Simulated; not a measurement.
MgIn2O4 (Fd-3m), PBEsol, rigid bands: N_c = 3.25e18 cm⁻³ at 300 K and an electron conductivity mass of 0.259 mₑ.

### Question
For 1e16 electrons per cm³ at 300 K, place the Fermi level, estimate the Seebeck coefficient of a parabolic band with constant τ, and give mobility and conductivity for τ = 5 fs.

### Answer
The level lies k_BT ln(N_c/n) = 0.150 eV below the conduction-band minimum. S ≈ −(k_B/e)[ln(N_c/n) + 5/2] = -714 μV/K, against -712 μV/K from the full bands (mean over directions). μ = eτ/m = 34.0 cm²/(V·s) and σ = neμ = 0.0544 S/cm. τ is assumed, not computed.

Band transport and this doping are assumed; polarons and phonon drag are left out. Spin-orbit coupling is left out.

The cell is an ordered normal spinel, with Mg on the tetrahedral and In on the octahedral sites. Real MgIn2O4 is a largely inverse spinel, with In on the tetrahedral sites and Mg and In mixed on the octahedral ones.
